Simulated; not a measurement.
We look at the surface energy of the Al(111) slab, the mean of its two faces. Reaction: 7 Al (fcc) → cell A.

Cell A: a slab of Al (fcc, Fm-3m) cut along (111), 7 atoms, hexagonal cell of 2.86 Å (7.1 Å²), symmetry P-3m1 within 0.02 Å, 14.0 Å thick under 16 Å of vacuum, in-plane vectors held at the crystal's; planes from bottom to top: Al × 7; all atoms within 0.5 Å of the crystal's sites, in a cell too small to show a reconstruction; spin state with PBE: run without spin, k-point mesh 18×18×1.
```yaml
crystal:
  lattice:
    - [2.85711, 0.00000, 0.00000]
    - [1.42856, 2.47433, 0.00000]
    - [0.00000, 0.00000, 29.99694]
  atoms:
    - { symbol: Al, position: [0.00000, 0.00000, 0.26664] }
    - { symbol: Al, position: [0.33333, 0.33333, 0.34499] }
    - { symbol: Al, position: [0.66667, 0.66667, 0.42212] }
    - { symbol: Al, position: [0.00000, 0.00000, 0.50000] }
    - { symbol: Al, position: [0.33333, 0.33333, 0.57788] }
    - { symbol: Al, position: [0.66667, 0.66667, 0.65501] }
    - { symbol: Al, position: [0.00000, 0.00000, 0.73336] }
```

Reference: Al (fcc, Fm-3m), 1 atom in the cell, the relaxed perfect crystal repeated, atoms not moved again, k-point mesh 18×18×20 on the run's own vectors.

Computed with an electronic-structure code (plane waves, PAW), its PAW set soft_1, cutoff 420 eV, 500 eV for r2SCAN. The structures are at rest with PBE, within the held lattices; other levels are single points on them. Neutral cells; Fermi-Dirac smearing of at most 0.10 eV in the solids, energies taken to zero width. The lattices are those relaxed with PBE, so at other levels the solids can be strained, which adds to the spread. A dispersion term (D3(BJ), or D4 for r2SCAN) was computed beside these levels and is taken off wherever the name lacks it. Space groups of crystals are read within 0.01 Å. Static lattices, no vibrational contributions. The structures are the rest points that the relaxations reached, not proven lowest. Values are for these cell sizes.

Estimate the value that PBE returns for this input.

0.82 J/m², for 7 Al (fcc) → cell A.

How does the value move with the functional?


| Level | value (J/m²) | less PBE |
|---|---|---|
| PBE+D3(BJ) | 1.20 | 0.38 |
| r2SCAN+D4 | 1.08 | 0.26 |

The levels shown span 0.38 J/m², from PBE (0.82) to PBE+D3(BJ) (1.20).

The program is a code for electronic structure.
